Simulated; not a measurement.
Base system: Na2S in the anti-fluorite structure (space group Fm-3m, No. 225; a = 6.501 Å). Axes: x, y, z lie along the cube axes.

Perturbation: uniaxial strain ε_zz = +2.00 %, all other strain components held at zero, atoms relaxed at fixed cell.

Level of theory: PBEsol, scalar-relativistic without spin-orbit coupling.

Task: Give the band edges at the high-symmetry points of the new zone, measured from its valence-band maximum.

Result: 
| point | valence edge (eV) | conduction edge (eV) |
|---|---|---|
| Γ | 0.00 | 2.35 |
| X | -0.50 | 3.68 |
| P | -0.62 | 4.61 |
| N | -0.12 | 4.69 |
| M | -0.44 | 3.69 |
| S | -0.33 | 4.46 |
| S₀ | -0.33 | 4.46 |
| R | -0.61 | 4.67 |
| G | -0.61 | 4.67 |

The gap is 2.35 eV, direct at Γ.

Whether these cells are dynamically stable was not tested. k-point labels follow each cell's own Brillouin zone.
